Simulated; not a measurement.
Starting structure for Sn on the 1x1 (111) surface of fcc Ir, one in a 3x3 cell, started at the site 'hollow Ir-Ir-Ir over Ir at depth 2.2 Å'.

```xyz
37
Lattice="8.2116 0.0000 0.0000 -4.1058 7.1114 0.0000 0.0000 0.0000 26.0000" Properties=species:S:1:pos:R:3 pbc="T T T"
Ir     0.0000     1.5803     9.7031
Ir    -1.3686     3.9508     9.7031
Ir    -2.7372     6.3213     9.7031
Ir     2.7372     1.5803     9.7031
Ir     1.3686     3.9508     9.7031
Ir     0.0000     6.3213     9.7031
Ir     5.4744     1.5803     9.7031
Ir     4.1058     3.9508     9.7031
Ir     2.7372     6.3213     9.7031
Ir     1.3686     0.7902    11.8962
Ir     0.0000     3.1606    11.8962
Ir    -1.3686     5.5311    11.8962
Ir     4.1058     0.7902    11.8962
Ir     2.7372     3.1606    11.8962
Ir     1.3686     5.5311    11.8962
Ir     6.8430     0.7902    11.8962
Ir     5.4744     3.1606    11.8962
Ir     4.1058     5.5311    11.8962
Ir     0.0000     0.0000    14.1038
Ir    -1.3686     2.3705    14.1038
Ir    -2.7372     4.7410    14.1038
Ir     2.7372     0.0000    14.1038
Ir     1.3686     2.3705    14.1038
Ir     0.0000     4.7410    14.1038
Ir     5.4744     0.0000    14.1038
Ir     4.1058     2.3705    14.1038
Ir     2.7372     4.7410    14.1038
Ir     0.0000     1.5803    16.2969
Ir    -1.3686     3.9508    16.2969
Ir    -2.7372     6.3213    16.2969
Ir     2.7372     1.5803    16.2969
Ir     1.3686     3.9508    16.2969
Ir     0.0000     6.3213    16.2969
Ir     5.4744     1.5803    16.2969
Ir     4.1058     3.9508    16.2969
Ir     2.7372     6.3213    16.2969
Sn     1.3686     2.3705    18.6969
```

Calculation: PBE (plane waves to 420 eV, PAW).

Model: 37-atom slab, 6.6 Å thick at the start under the adsorbate (thin: gaps and levels are the slab's own), 4x4x1 mesh, Fermi-Dirac 0.1 eV, dipole correction, 18 atoms held, the rest relaxed; symmetry of the start imposed; no spin, no spin-orbit, no U, no dispersion correction. Held atoms (counted from 1): 1, 2, 3, 4, 5, 6, 7, 8, 9, 10, 11, 12, 13, 14, 15, 16, 17, 18.

Task: Which atoms move most when this structure relaxes, how far, and what energy is gained?

Result: the energy falls by 0.21 eV. At the end it is bonded to 3 Ir. In PBE it is, or lies within 0.03 eV of, the lowest of the starts that converged. Moves over a fifth of the largest (Å, atoms counted from 1):

| atom | Δx | Δy | Δz |
|---|---|---|---|
| Sn37 | 0.00 | 0.00 | -0.18 |
| Ir28 | -0.05 | -0.03 | 0.05 |
| Ir31 | 0.05 | -0.03 | 0.05 |
| Ir32 | 0.00 | 0.06 | 0.05 |

Path of the relaxation:

```json
[
 {"step": "1", "E − E_final (eV)": "0.214", "largest force component (eV/Å)": "1.429"},
 {"step": "2", "E − E_final (eV)": "0.024", "largest force component (eV/Å)": "0.522"},
 {"step": "3", "E − E_final (eV)": "0.003", "largest force component (eV/Å)": "0.104"},
 {"step": "4", "E − E_final (eV)": "0.001", "largest force component (eV/Å)": "0.034"},
 {"step": "5", "E − E_final (eV)": "0.000", "largest force component (eV/Å)": "0.005"}
]
```
